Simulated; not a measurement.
A stack in vacuum: ZrSe2 (√3×√3) on ZnO-ML (2×2), twisted by 150.0° (ZrSe2 octahedral (1T); ZnO-ML a predicted or substrate-bound sheet, here free; layers strained to one cell).

These are PBE+D3(BJ) (plane waves to 420 eV, PAW) values and carry that method's errors. No spin–orbit coupling; PBE gaps are too small against experiment. Its k-point mesh 6×6×1, Fermi–Dirac width 0.01 eV. A dipole correction is on.

Task: Predict its spacing, binding, gap and band alignment.

Result: The gap between facing atomic planes is 3.03 Å and the step of the vacuum level across the stack (top less bottom) is -0.10 eV. The in-plane strain of ZrSe2 against the same sheet relaxed alone is +0.6 %, the interaction energy of the frozen layers is -21.6 meV/Å² and the interaction energy without the D3 term at this geometry is +1.1 meV/Å². The PBE gap over the mesh and listed points off it is 0.11 eV, the valence and conduction edges under the vacuum level of the lower face is 5.33 and 5.22 eV and the valence and conduction offsets, upper less lower, from the shift of the potential inside the sheets is -0.35 and -1.55 eV. The pair of offsets from the separate layers' vacuum levels comes out as -0.55 and -1.74 eV and the alignment is type II (staggered).
